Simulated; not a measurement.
Band offsets of CdTe less CdSe at a (001) junction, both in the zinc blende type (CdSe held in this type, which need not be the stable form) on the lattice of CdTe, plain interfaces, from a 6/6 superlattice relaxed at PBE. Every level ran on that geometry; hybrids on coarser meshes.

Values marked by level come from PBE (plane waves to 420 eV, PAW); r2SCAN (plane waves to 500 eV, PAW); HSE06 (plane waves to 420 eV, PAW); HSE06 with spin-orbit coupling (plane waves to 420 eV, PAW). Geometries and values that name no level are of the first. Values not marked SOC have no spin–orbit coupling. Its k-point mesh 5×5×1, Fermi–Dirac width 0.01 eV. HSE06 ran on meshes of its own (4×4×4, 4×4×3, 4×4×1); its edges and gaps are taken over the mesh and over extra points off it, mostly where PBE has its edges.

| level | valence offset (eV) | conduction offset (eV) | alignment |
|---|---|---|---|
| PBE | +0.11 | +0.56 | – |
| r2SCAN | +0.15 | +0.62 | – |
| HSE06 edges, PBE line-up | [?] | [?] | – |
| HSE06 | [?] | [?] | – |
| HSE06+SOC | [?] | [?] | – |

**Question.** What belongs in the gaps?

**Answer.** 
- HSE06 edges, PBE line-up, valence offset (eV): +0.19
- HSE06 edges, PBE line-up, conduction offset (eV): +0.59
- HSE06, valence offset (eV): +0.22
- HSE06, conduction offset (eV): +0.62
- HSE06+SOC, valence offset (eV): +0.45
- HSE06+SOC, conduction offset (eV): +0.61

Against the last row, PBE's valence offset differs by -0.34 eV and its conduction offset by -0.05 eV (PBE less that row).
